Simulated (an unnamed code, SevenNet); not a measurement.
## Si (P6₃/mmc, No. 194, 4 atoms in the cell; start mp-165; another form than the element's usual one): lattice parameter a by level of theory

No measured value is used here.

```csv
level (code),value (Å)
SevenNet-0,3.848
LDA (unnamed code),3.802
PBE (unnamed code),3.851
PBEsol (unnamed code),3.825
PBE-D3(BJ) (unnamed code),3.816
r²SCAN+rVV10 (unnamed code),3.825
```

SevenNet-0, PBE, PBE-D3(BJ): the relaxation could not lower the start's symmetry, so the cell can be a saddle point above a distorted one. Cutoffs differ between the levels. The unnamed code's density-functional and Hartree–Fock values are scalar-relativistic unless marked +SOC, with PAW data made under PBE.

Machine-learned potentials (SevenNet-0) are trained on DFT data: a solid inside that data is no test of them.

A start named mp-… is a Materials Project structure, which need not be a measured phase.

The unnamed code is a first-principles code.
